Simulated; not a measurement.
Starting structure for F on the 1x1 (111) surface of fcc Ag, one in a 2x2 cell, started at the site 'hollow Ag-Ag-Ag over Ag at depth 4.7 Å'.

```yaml
crystal:
  lattice:
    - [5.86677, 0.00000, 0.00000]
    - [-2.93338, 5.08077, 0.00000]
    - [0.00000, 0.00000, 26.50000]
  atoms:
    - { symbol: Ag, position: [0.16667, 0.33333, 0.36572] }
    - { symbol: Ag, position: [0.16667, 0.83333, 0.36572] }
    - { symbol: Ag, position: [0.66667, 0.33333, 0.36572] }
    - { symbol: Ag, position: [0.66667, 0.83333, 0.36572] }
    - { symbol: Ag, position: [0.33333, 0.16667, 0.45551] }
    - { symbol: Ag, position: [0.33333, 0.66667, 0.45551] }
    - { symbol: Ag, position: [0.83333, 0.16667, 0.45551] }
    - { symbol: Ag, position: [0.83333, 0.66667, 0.45551] }
    - { symbol: Ag, position: [0.00000, 0.00000, 0.54449] }
    - { symbol: Ag, position: [0.00000, 0.50000, 0.54449] }
    - { symbol: Ag, position: [0.50000, 0.00000, 0.54449] }
    - { symbol: Ag, position: [0.50000, 0.50000, 0.54449] }
    - { symbol: Ag, position: [0.16667, 0.33333, 0.63428] }
    - { symbol: Ag, position: [0.16667, 0.83333, 0.63428] }
    - { symbol: Ag, position: [0.66667, 0.33333, 0.63428] }
    - { symbol: Ag, position: [0.66667, 0.83333, 0.63428] }
    - { symbol: F, position: [0.33333, 0.16667, 0.67956] }
```

All values below come from PBE (plane waves to 420 eV, PAW).

Slab: 17 atoms, 7.1 Å thick at the start under the adsorbate (thin: gaps and levels are the slab's own); k 6x6x1, smearing 0.1 eV, dipole-corrected; 8 atoms held, the rest relaxed; start symmetry kept, larger cells not searched; no spin, no spin-orbit, no U, no dispersion correction. Held atoms (counted from 1): 1, 2, 3, 4, 5, 6, 7, 8.

### Question
Which atoms move most when this structure relaxes, how far, and what energy is gained?

### Answer
the energy falls by 0.69 eV. At the end it is bonded to 3 Ag. In PBE it is, or lies within 0.03 eV of, the lowest of the starts that converged. Moves over a fifth of the largest (Å, atoms counted from 1):

```json
[
 {"atom": "F17", "Δx": "0.00", "Δy": "0.00", "Δz": "0.36"},
 {"atom": "Ag16", "Δx": "0.00", "Δy": "0.00", "Δz": "-0.08"}
]
```

Path of the relaxation:

```json
[
 {"step": "1", "E − E_final (eV)": "0.690", "largest force component (eV/Å)": "3.526"},
 {"step": "2", "E − E_final (eV)": "0.162", "largest force component (eV/Å)": "1.101"},
 {"step": "3", "E − E_final (eV)": "0.029", "largest force component (eV/Å)": "0.417"},
 {"step": "4", "E − E_final (eV)": "0.001", "largest force component (eV/Å)": "0.046"},
 {"step": "5", "E − E_final (eV)": "0.000", "largest force component (eV/Å)": "0.005"}
]
```
